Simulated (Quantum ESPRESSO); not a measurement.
**Input and output of a self-consistent single point for a (001) slab of Ag (cut from a parent of space group no. 225; 4 atoms in the cell) (Quantum ESPRESSO)**

Method: PBEsol, PSlibrary PAW (PBE) pseudopotentials (plane waves; Quantum ESPRESSO).

The input file:

```fortran
&control
    calculation = 'scf'
    prefix = 'scf'
    outdir = './out'
    pseudo_dir = './'
    tprnfor = .true.
    tefield = .true.
    dipfield = .true.
/
&system
    ibrav = 0
    nat = 4
    ntyp = 1
    ecutwfc = 50
    ecutrho = 300
    occupations = 'smearing'
    smearing = 'mp'
    degauss = 0.0099958
    input_dft = 'pbesol'
    edir = 3
    emaxpos = 0.970
    eopreg = 0.05
    eamp = 0.0
/
&electrons
    conv_thr = 1.0e-11
    mixing_beta = 0.3
/
ATOMIC_SPECIES
Ag   107.8682  Ag.pbe-n-kjpaw_psl.1.0.0.UPF
ATOMIC_POSITIONS crystal
Ag    0.00000000    0.00000000    0.44348600
Ag    0.00000000    0.50000000    0.33045800
Ag    0.00000000    0.00000000    0.66954200
Ag    0.00000000    0.50000000    0.55651400
K_POINTS automatic
9 9 1  0 0 0
CELL_PARAMETERS angstrom
   2.86710400     0.00000000     0.00000000
  -2.86710400     2.86710400     0.00000000
   0.00000000     0.00000000    18.15660000
```

Output (repeated stretches shortened):

```
     Presently no symmetry can be used with electric field

     file Ag.pbe-n-kjpaw_psl.1.0.0.UPF: wavefunction(s)  5S 5P renormalized
     G-vector sticks info
     --------------------
     sticks:   dense  smooth     PW     G-vecs:    dense   smooth      PW
     Sum         697     473    161                88309    48043    9409

     bravais-lattice index     =            0
     lattice parameter (alat)  =       5.4180  a.u.
     unit-cell volume          =    1007.2053 (a.u.)^3
     number of atoms/cell      =            4
     number of atomic types    =            1
     number of electrons       =        44.00
     number of Kohn-Sham states=           26
     kinetic-energy cutoff     =      50.0000  Ry
     charge density cutoff     =     300.0000  Ry
     scf convergence threshold =      1.0E-11
     mixing beta               =       0.3000
     number of iterations used =            8  plain     mixing
     Exchange-correlation= PBESOL
                           (   1   4  10   8   0   0   0)

     crystal axes: (cart. coord. in units of alat)
               a(1) = (   1.000000   0.000000   0.000000 )
               a(2) = (  -1.000000   1.000000   0.000000 )
               a(3) = (   0.000000   0.000000   6.332732 )

     reciprocal axes: (cart. coord. in units 2 pi/alat)
               b(1) = (  1.000000  1.000000 -0.000000 )
               b(2) = (  0.000000  1.000000  0.000000 )
               b(3) = (  0.000000 -0.000000  0.157910 )

     ./Ag.pbe-n-kjpaw_psl.1.0.0.UPF
     Pseudo is Projector augmented-wave + core cor, Zval = 11.0
     Shape of augmentation charge: PSQ
     Using radial grid of 1237 points,  6 beta functions with:
     Q(r) pseudized with 0 coefficients

     atomic species   valence    mass     pseudopotential
     Ag               11.00   107.86820     Ag( 1.00)

     No symmetry found

   Cartesian axes

     site n.     atom                  positions (alat units)
         1        Ag     tau(   1) = (   0.0000000   0.0000000   2.8084778  )
         2        Ag     tau(   2) = (  -0.5000000   0.5000000   2.0927018  )
         3        Ag     tau(   3) = (   0.0000000   0.0000000   4.2400298  )
         4        Ag     tau(   4) = (  -0.5000000   0.5000000   3.5242538  )

     number of k points=    41  Methfessel-Paxton smearing, width (Ry)=  0.0100
                       cart. coord. in units 2pi/alat
        k(    1) = (   0.0000000   0.0000000   0.0000000), wk =   0.0246914
        k(    2) = (   0.0000000   0.1111111   0.0000000), wk =   0.0493827
        k(    3) = (   0.0000000   0.2222222   0.0000000), wk =   0.0493827
   [... 38 lines left out ...]

     Dense  grid:    88309 G-vectors     FFT dimensions: (  30,  45, 192)

     Smooth grid:    48043 G-vectors     FFT dimensions: (  25,  36, 160)

     Initial potential from superposition of free atoms

     starting charge      43.9984, renormalised to      44.0000

     negative rho (up, down):  2.677E-05 0.000E+00

     Adding external electric field

     Computed dipole along edir(3) :
        Dipole               -0.0000 Ry au,         -0.0000 Debye
        Dipole field         -0.0000 Ry au,

        Potential amp.        0.0000 Ry
        Total length         32.5955 bohr

     Self-consistent Calculation

     iteration #  1     ecut=    50.00 Ry     beta= 0.30
     Davidson diagonalization with overlap
     ethr =  1.00E-02,  avg # of iterations =  3.4

     Threshold (ethr) on eigenvalues was too large:
     Diagonalizing with lowered threshold

     Davidson diagonalization with overlap
     ethr =  1.56E-04,  avg # of iterations =  6.8

     negative rho (up, down):  1.724E-05 0.000E+00

     Adding external electric field

     Computed dipole along edir(3) :
        Dipole                0.0042 Ry au,          0.0107 Debye
        Dipole field          0.0001 Ry au,

        Potential amp.       -0.0034 Ry
        Total length         32.5955 bohr

     total energy              =   -1401.07569270 Ry
     estimated scf accuracy    <       0.09401222 Ry

     iteration #  2     ecut=    50.00 Ry     beta= 0.30
     Davidson diagonalization with overlap
     ethr =  2.14E-04,  avg # of iterations =  3.6

     negative rho (up, down):  9.555E-06 0.000E+00

     Adding external electric field

     Computed dipole along edir(3) :
        Dipole               -0.0127 Ry au,         -0.0322 Debye
        Dipole field         -0.0002 Ry au,

        Potential amp.        0.0103 Ry
        Total length         32.5955 bohr

     total energy              =   -1401.08508789 Ry
     estimated scf accuracy    <       0.08384173 Ry

     iteration #  3     ecut=    50.00 Ry     beta= 0.30
     Davidson diagonalization with overlap
     ethr =  1.91E-04,  avg # of iterations =  1.7

     negative rho (up, down):  4.970E-06 0.000E+00

     Adding external electric field

     Computed dipole along edir(3) :
        Dipole                0.0588 Ry au,          0.1494 Debye
        Dipole field          0.0007 Ry au,

        Potential amp.       -0.0478 Ry
        Total length         32.5955 bohr

     total energy              =   -1401.09641047 Ry
     estimated scf accuracy    <       0.00735754 Ry

   [... 10 blocks of this kind left out ...]

     iteration # 14     ecut=    50.00 Ry     beta= 0.30
     Davidson diagonalization with overlap
     ethr =  1.00E-13,  avg # of iterations =  5.0

     Adding external electric field

     Computed dipole along edir(3) :
        Dipole                0.0000 Ry au,          0.0000 Debye
        Dipole field          0.0000 Ry au,

        Potential amp.       -0.0000 Ry
        Total length         32.5955 bohr

     total energy              =   -1401.09786357 Ry
     estimated scf accuracy    <          3.6E-11 Ry

     iteration # 15     ecut=    50.00 Ry     beta= 0.30
     Davidson diagonalization with overlap
     ethr =  1.00E-13,  avg # of iterations =  1.7

     Adding external electric field

     Computed dipole along edir(3) :
        Dipole                0.0000 Ry au,          0.0000 Debye
        Dipole field          0.0000 Ry au,

        Potential amp.       -0.0000 Ry
        Total length         32.5955 bohr

     End of self-consistent calculation

          k = 0.0000 0.0000 0.0000 (  6037 PWs)   bands (ev):

    -3.9836  -2.9198  -2.7192  -2.5647  -2.2652  -2.2296  -1.7089  -1.4507
    -1.0912  -1.0912  -0.4917  -0.4860  -0.4860  -0.3984  -0.1277   0.1735
     0.2098   0.2098   0.5066   0.5795   0.6408   0.6408   0.7349   3.2013
     4.7092   7.7073

          k = 0.0000 0.1111 0.0000 (  5998 PWs)   bands (ev):

    -3.7413  -2.7830  -2.5754  -2.4148  -2.2173  -2.0207  -1.6098  -1.3537
    -1.1589  -1.0558  -0.7260  -0.5735  -0.5133  -0.3442  -0.1187  -0.0786
     0.1510   0.1844   0.3610   0.3781   0.4988   0.6732   1.2386   3.5695
     5.2087   7.9503

   [... 39 blocks of this kind left out ...]

     the Fermi energy is     3.4554 ev

!    total energy              =   -1401.09786357 Ry
     estimated scf accuracy    <          4.8E-12 Ry
     smearing contrib. (-TS)   =      -0.00010785 Ry
     internal energy E=F+TS    =   -1401.09775572 Ry

     The total energy is F=E-TS. E is the sum of the following terms:
     one-electron contribution =   -1461.51770874 Ry
     hartree contribution      =     777.48903155 Ry
     xc contribution           =     -88.42920261 Ry
     ewald contribution        =     461.29512972 Ry
     electric field correction =       0.00000000 Ry
     one-center paw contrib.   =   -1089.93500564 Ry

     convergence has been achieved in  15 iterations

     Forces acting on atoms (cartesian axes, Ry/au):

     atom    1 type  1   force =     0.00000007    0.00000013   -0.00408695
     atom    2 type  1   force =    -0.00000001   -0.00000007    0.00603649
     atom    3 type  1   force =    -0.00000007   -0.00000011   -0.00603689
     atom    4 type  1   force =     0.00000001    0.00000004    0.00408735

     Total force =     0.010310     Total SCF correction =     0.000009

   JOB DONE.
```

The run converged in 15 iterations.

The starting cell comes from a database of computed structures (which also holds hypothetical and non-ambient phases and stackings), without a prior relaxation at this level. The slab is cut from that crystal, and its faces are unrelaxed. Its lattice was rescaled in the plane by a random factor within 2.5 % of one.

Cost on one core of a shared machine: roughly 3 min.
